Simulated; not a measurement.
Partial pair distribution functions of a relaxed model of amorphous Si30N40Cu, broadened by 0.06 Å; density 3.04 g/cm³. All values below come from PBE, scalar-relativistic without spin-orbit coupling (plane waves to 420 eV, PAW). In the spin-polarised cell the level spacing at the Fermi energy can part levels of unlike spin.

It comes from a melt-quench run on a machine-learned potential (CHGNet), relaxed afterwards by DFT. N atoms were pushed apart under 1.9 Å during the dynamics, to hinder bonds among them. The hot cell started wider than the set density and was brought back towards it in steps. It is the lowest in DFT energy of 2 quenches. It is a model cell: composition and starting density were chosen by hand, and all elements were melted together. No dispersion term was used. Its density started from a set value of 3.04 and ended at 3.04 g/cm³. The quench (nominally 450 K/ps over its main leg) was far faster than any real one, so the model tends to hold more defects than a real film. A cell of this size samples the disorder only roughly. The volume was held where the preparation left it, at a PBE pressure of 4.9 GPa. Stress components on the final sampling reach 7.3 GPa. Cycles of charging lowered its energy after that relaxation.

| r (Å) | g Si-N | g N-Cu | g Si-Si | g N-N |
|---|---|---|---|---|
| 1.45 | 0.02 | 0.00 | 0.00 | 0.00 |
| 1.55 | 0.63 | 0.00 | 0.00 | 0.00 |
| 1.65 | 5.43 | 0.01 | 0.00 | 0.00 |
| 1.75 | 9.90 | 0.72 | 0.00 | 0.00 |
| 1.85 | 3.43 | 4.49 | 0.00 | 0.00 |
| 1.95 | 0.71 | 3.59 | 0.00 | 0.00 |
| 2.05 | 0.15 | 2.26 | 0.00 | 0.00 |
| 2.15 | 0.08 | 1.45 | 0.00 | 0.00 |
| 2.25 | 0.01 | 0.07 | 0.05 | 0.00 |
| 2.35 | 0.00 | 0.00 | 0.35 | 0.14 |
| 2.45 | 0.02 | 0.25 | 0.84 | 0.65 |
| 2.55 | 0.07 | 1.55 | 0.73 | 1.02 |
| 2.65 | 0.06 | 0.60 | 0.59 | 2.24 |
| 2.75 | 0.09 | 0.01 | 1.42 | 3.60 |
| 2.85 | 0.27 | 0.03 | 2.59 | 3.53 |
| 2.95 | 0.51 | 0.79 | 3.26 | 2.58 |
| 3.05 | 0.79 | 2.04 | 3.13 | 1.92 |
| 3.15 | 0.79 | 1.65 | 2.27 | 1.04 |
| 3.25 | 1.05 | 0.55 | 1.62 | 0.91 |
| 3.35 | 1.00 | 1.34 | 0.65 | 0.67 |
| 3.45 | 1.35 | 2.35 | 0.16 | 0.62 |
| 3.55 | 1.34 | 0.86 | 0.16 | 0.52 |
| 3.65 | 1.14 | 0.87 | 0.39 | 0.30 |
| 3.75 | 1.24 | 1.18 | 0.45 | 0.38 |
| 3.85 | 1.13 | 0.82 | 0.36 | 0.59 |
| 3.95 | 1.17 | 0.40 | 0.16 | 0.54 |
| 4.05 | 1.42 | 1.39 | 0.30 | 0.59 |
| 4.15 | 1.66 | 1.25 | 0.91 | 0.64 |
| 4.25 | 1.72 | 1.10 | 1.12 | 0.56 |
| 4.35 | 1.43 | 0.94 | 1.37 | 0.78 |
| 4.45 | 1.26 | 1.92 | 1.47 | 0.98 |
| 4.55 | 0.96 | 1.44 | 0.98 | 0.94 |
| 4.65 | 0.88 | 0.42 | 0.88 | 1.22 |

Within 2.24 Å each Si has 3.90 N neighbours on average.
